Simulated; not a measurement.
One pseudomorphic plane of X on fcc Ag (111), continuing the host's stacking (six planes of the host, 1x1 cell of 7.45 Å², clean work function 4.45 eV). ΔE counts an X atom from its bulk element. E_seg is the energy of the plane on top less that of the same plane lying second, under one plane of the host, at equal numbers of atoms (made equal with bulk Ag); a negative value keeps X outside. χ is Pauling's electronegativity. These are constructed structures, held to the host's lattice; rows with a moment ran spin-polarised from parallel moments in the plane, the only order that a 1x1 cell holds, and a change of moment is part of their E_seg. Rows with a dash ran without spin polarisation, so a moment was not tried there, though single planes of Rh, Os or Ir on Ag may carry one.

Calculation: PBE (plane waves to 420 eV, PAW).

| X | χ | ΔE (eV) | Δφ (eV) | E_seg (eV) | moment of the cell, X on top / second (μB) |
|---|---|---|---|---|---|
| Zr | 1.33 | 0.64 | -0.09 | 0.56 | – |
| Nb | 1.60 | 1.20 | 0.55 | 0.55 | – |
| Al | 1.61 | -0.01 | -0.18 | 0.09 | – |
| Ga | 1.81 | -0.15 | -0.17 | -0.13 | – |
| Co | 1.88 | 1.54 | 0.29 | 0.43 | 1.8 / 1.8 |
| Os | 2.20 | 2.39 | 1.31 | 0.46 | – |
| Ir | 2.20 | 1.47 | 1.37 | ? | – |
| Rh | 2.28 | 1.11 | 0.90 | 0.45 | – |
| Au | 2.54 | -0.14 | 0.49 | -0.08 | – |

**Question.** Fit a straight line of E_seg against ΔE to the other rows and predict the withheld value for Ir.

**Answer.** Least squares gives E_seg = 0.09 + (0.24) × ΔE, with a root-mean-square miss of 0.17 eV. For Ir, ΔE = 1.47 gives 0.44 eV; the run gave 0.43 eV, 0.01 eV away, 0.1 times that miss. Of the pairs tried (Δφ and E_seg against χ, E_seg against ΔE) this one correlates best on the rows given.

Work function. Over these 9 rows Δφ correlates with χ at r = 0.66. It runs from -0.18 eV (Al) to 1.37 eV (Ir), that is from 4.27 to 5.82 eV in all.

Place. E_seg is below −0.05 eV, so that the full plane is lower on top, for Ga, Au; above 0.05 eV, so that it is lower under one plane of the host, for Zr, Nb, Al, Co, Os, Ir, Rh.

ΔE is negative for Al, Ga, Au: there the strained plane on this host is lower than the bare face and X's own bulk. Alloying within the plane, relief of strain and larger cells were not tried.

Left out: 10 runs of this family that did not converge or found no flat vacuum level.
